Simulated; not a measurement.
Consider the following.

```yaml
crystal:
  lattice:
    - [3.29989, 0.00000, 0.00000]
    - [-1.64994, 2.85779, 0.00000]
    - [0.00000, 0.00000, 13.15129]
  atoms:
    - { symbol: W, position: [0.33333, 0.66667, 0.25000] }
    - { symbol: W, position: [0.66667, 0.33333, 0.75000] }
    - { symbol: Se, position: [0.33333, 0.66667, 0.62240] }
    - { symbol: Se, position: [0.66667, 0.33333, 0.12240] }
    - { symbol: Se, position: [0.66667, 0.33333, 0.37760] }
    - { symbol: Se, position: [0.33333, 0.66667, 0.87760] }
```

No spin polarisation.

Electron doping at 3.0×10^21 cm⁻³ (0.372 per cell), with a uniform compensating background at fixed cell and a 300 K Fermi–Dirac width.

Computed with r2SCAN+rVV10, no spin-orbit coupling. Settings: 16×16×4 k-points, 0.0259 eV Fermi–Dirac smearing.

Question: Predict the gap character.

Answer: Indirect, Γ → K–Γ (47 % along).

Question: Estimate the gap between the host's bands.

Answer: 1.10 eV.

Question: What is the computed Fermi level relative to the doped band's edge (positive inside the band; to 0.05 eV)?

Answer: +0.40 eV.

Charged cell with a jellium background: band edges are those of the host's band count, energies are not comparable with the neutral cell, and many-body gap narrowing is missing. Spin-orbit coupling, missing from the scalar runs, can matter with W. Stability against distortions was not tested. The cell was made from WSe2 in the 2H-MoS2 type structure (space group P6_3/mmc, No. 194; layered, stacked along the Cartesian z axis) by this change: electrons 3.0×10^21 cm⁻³.
